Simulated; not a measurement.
Consider CsPbCl$_{3}$ in the cubic perovskite structure (space group Pm-3m, No. 221; a = 5.6188 Å). Axes: x, y, z lie along the cube axes.

Method: PBEsol, no SOC.

Modification: the cell is compressed by 1.80 % along z with no lateral relaxation, atoms relaxed at fixed cell.

Problem. Predict the stress tensor and what it implies for the stiffness.

Solution. Stress of the strained cell less that of the base (GPa, compression positive):
```
   0.15    0.00    0.00
   0.00    0.15    0.00
   0.00    0.00    1.18
```

Then −Δσ_ii/ε with ε = -0.0180 gives secant stiffness values (nonlinear terms included at this strain): C33 ≈ 66 GPa.

Whether these cells are dynamically stable was not tested. Many cubic perovskites are stable only at high temperature; tilts and polar distortions were not tested. This is not the structure that CsPbCl3 has at room temperature and ambient pressure.
